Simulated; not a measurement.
Take Cu in the diamond structure (space group Fd-3m, No. 227; a = 5.353 Å; a hypothetical phase, not in the database extracts checked; relaxed with 0.1 eV smearing) as the base. Axes: x, y, z lie along the cube axes.

(Cell as relaxed with PBE.)

Levels (PAW): PBE (420 eV, spin-orbit coupling left out); PBEsol (420 eV, no spin-orbit coupling).

Each level relaxes its own structure.

```json
[
 {"base": "volume per atom", "PBE": "19.17 Å³", "PBEsol": "17.90 Å³"},
 {"base": "lattice parameter a", "PBE": "5.353 Å", "PBEsol": "5.232 Å"},
 {"base": "band gap", "PBE": "zero", "PBEsol": "zero"}
]
```

Now apply this change: uniaxial strain ε_zz = −2.84 %, all other strain components held at zero; the atoms relax in the strained cell.

```csv
quantity,PBE,PBEsol
"stress (xx, yy, zz, yz, xz, xy; compression positive)","(1.9, 1.9, 1.2, 0.0, 0.0, 0.0) GPa",?
energy relative to the base (free energy F),+2.0 meV/atom,?
shortest interatomic distance,2.296 Å,2.244 Å
```

Task: Given the PBE results, estimate those of PBEsol.

Result: 
- stress (xx, yy, zz, yz, xz, xy; compression positive), PBEsol: (2.4, 2.4, 1.5, 0.0, 0.0, 0.0) GPa
- energy relative to the base (free energy F), PBEsol: +2.3 meV/atom

PBE's shortest interatomic distance lies 0.052 Å above PBEsol's (2.3 %). Neither level is exact; PBEsol is the comparison here, not a measurement.

At both levels the stress across the strained axis exceeds that along it, which means C12 > C11: the cubic diamond cell is unstable against tetragonal shear, and only its symmetry holds it in the relaxation. No phonon test of stability was made. The final runs are not spin-polarised.
